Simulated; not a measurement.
The parent structure is YOF (space group P4/nmm, No. 129; a = 3.811 Å, c = 5.421 Å; a cell from a computed database, its experimental status unchecked).

The change: cell and atoms relaxed at a pressure of 3 GPa.

Levels (PAW): PBEsol (420 eV, scalar-relativistic without spin-orbit coupling); PBEsol+SOC (420 eV, with spin-orbit coupling).

The geometry is relaxed with PBEsol.

| Quantity | Result |
|---|---|
| PBEsol smallest direct gap | 5.37 eV |
| PBEsol band gap | 5.11 eV |
| PBEsol electron mass | 0.71 mₑ along c, 0.47 mₑ across (at Γ) |

Task: What does PBEsol+SOC give at this geometry for the smallest direct gap, band gap and electron mass?

Result: The smallest direct gap drops by 0.02 eV to 5.35 eV; the band gap stays 5.11 eV; the electron mass is still 0.71 mₑ along c, 0.47 mₑ across (at Γ).

Single points use the geometry relaxed with PBEsol. Differences between runs with and without spin-orbit coupling are approximate. Load acts through the strain it causes; cell and atoms are relaxed under it. Masses are band curvatures over ±0.01 Å⁻¹ around the edge. Stability against distortions was not tested.
